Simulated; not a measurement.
We consider CaZrN₂ (R-3m, No. 166, 4 atoms in the cell; start mp-1029267), described by HSE06 form with 20 % exact exchange (PAW).

Numerical settings: plane-wave cutoff 460 eV, 8×8×8 k mesh, Fermi–Dirac smearing 0.01 eV, scalar-relativistic PAW data made under PBE.

Cell (relaxed with PBEsol):

CaZrN$_{2}$ is modelled in the trigonal space group R-3m, hexagonal axes (No. 166), Pearson symbol hR4. Cell: a = b = 3.286 Å, c = 16.668 Å, α = β = 90.00°, γ = 120.00°. Ca on 3a sees 6 N at 2.469 Å (octahedral). Zr on 3b is surrounded by 6 N at 2.244 Å (octahedral). N on 6c is surrounded by 3 Zr at 2.244 Å and 3 Ca at 2.469 Å (octahedral). (Neighbours: up to the widest gap in distance over summed covalent radii, below 1.35, at either atom; cation-cation and far metal-metal contacts left out.)
(The calculation used a cell of 4 atoms; values per cell refer to that cell.)

Q: Give the computed band gap, smallest direct gap on the k points sampled and direct gap at Γ.

A: 
band gap: 1.17 eV (on the SCF k mesh)
smallest direct gap on the k points sampled: 1.87 eV
direct gap at Γ: 3.59 eV

Note: cell and atoms aren't relaxed at this level (largest force component 0.08 eV/Å, pressure 3.0 GPa).

Spin–orbit coupling is not included.

The result took about 5 core-minutes (a rough figure).

A start named mp-… is a Materials Project structure, which need not be a measured phase.

The program is an electronic-structure code.
